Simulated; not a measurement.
Sc on the Si site in silicon (start: the Si site; 64-site cell, 2×2×2 shifted sampling), impurity bounded by its compound with the host (Δμ(Si) = 0.00 eV, Δμ(Sc) = -1.23 eV, bounded by Sc5Si3 (P6_3/mcm); only phases computed here count, and silicon-richer silicides such as ScSi are not among them). Level of theory: PBE, PAW (plane waves to 420 eV). In charge state 0 (moment 1.0 μB) the formation energy is 3.42 eV. The crystal has 4.89 × 10^22 Si sites per cm³.

Task: Estimate the concentration of the neutral defect at 1100 K for these chemical potentials, in the dilute limit, leaving out vibrational entropy and degeneracy.

Result: kT = 0.0948 eV; c = N exp(−E_f / kT) = 4.89 × 10^22 × exp(−36.1) ≈ 1 × 10^7 cm^-3. An error of 0.2 eV in E_f moves this by a factor of 8. Silicon in equilibrium with a silicon-richer silicide would hold less neutral Sc, as that silicide sets a lower Δμ(Sc) than Sc5Si3 does. Charged Sc comes on top of this count.
